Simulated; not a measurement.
**CsSnI3: response to strain**

Start from CsSnI3 in the cubic perovskite structure (space group Pm-3m, No. 221; a = 6.0305 Å). Axes: x, y, z lie along the cube axes.

Strains are applied to the cell and any free atomic positions relax.

Method: LDA (plane waves to 420 eV, PAW, without spin-orbit coupling).

Notes on the quantities. energy relative to the base: free energy F; pressure: mean of the normal stresses, compression positive.

```csv
variant,energy relative to the base,volume per atom,pressure
base,0 meV/atom,43.86 Å³,0.0 GPa
uniaxial strain ε_zz = −3.00 %,?,42.55 Å³,0.7 GPa
uniaxial strain ε_zz = −2.40 %,+4.6 meV/atom,42.81 Å³,?
uniaxial strain ε_zz = −1.80 %,?,43.07 Å³,?
uniaxial strain ε_zz = −1.20 %,+1.1 meV/atom,43.34 Å³,0.3 GPa
uniaxial strain ε_zz = −0.60 %,+0.3 meV/atom,43.60 Å³,0.1 GPa
```

Problem. Fill in the withheld entries from the trend.

Solution. 
- uniaxial strain ε_zz = −3.00 %, energy relative to the base: +7.3 meV/atom
- uniaxial strain ε_zz = −2.40 %, pressure: 0.6 GPa
- uniaxial strain ε_zz = −1.80 %, energy relative to the base: +2.5 meV/atom
- uniaxial strain ε_zz = −1.80 %, pressure: 0.4 GPa

No phonon test of stability was made. The final runs are not spin-polarised. Many cubic perovskites are stable only at high temperature; tilts and polar distortions were not tested.

The program is an electronic-structure code.
